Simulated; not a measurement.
Consider Ge (space group P6_3/mmc, No. 194; a = 4.0607 Å, c = 6.6907 Å; a cell from a computed database, its experimental status unchecked). Axes: x lies along a and z along c of the hexagonal cell.

Method: plane-wave PAW DFT at the PBE level (unnamed code 420 eV), no spin-orbit coupling, earlier PAW set.

For the base:

| Property | Value |
|---|---|
| Pressure | 0.0 GPa |
| Band gap | zero |
| Shortest interatomic distance | 249.0 pm |

One thing is altered: strain tensor (xx, yy, zz, yz, xz, xy) = (+1.04, −0.88, −0.91, +1.18, +1.84, −0.55) %; the atoms relax in the strained cell.

### Question
Estimate the effect on the pressure.

### Answer
The pressure (mean of the normal stresses, compression positive) goes from zero to 0.5 GPa.

### Question
What happens to the energy relative to the base?

### Answer
The energy rises by 7.7 meV/atom.

### Question
What happens to the largest internal atomic displacement?

### Answer
The largest internal atomic displacement comes out as 0.014 Å.

### Question
What happens to the band gap?

### Answer
The band gap is still zero.

### Question
How does this affect the shortest interatomic distance?

### Answer
The shortest interatomic distance drops by 1.9 pm (249.0 pm → 247.1 pm).

A case with no gap was solved on a k-mesh chosen for an insulator, which is coarse for it. Whether these cells are dynamically stable was not tested. This is not the structure that Ge has at room temperature and ambient pressure. The zero or small gap of Ge can change with the level of theory.
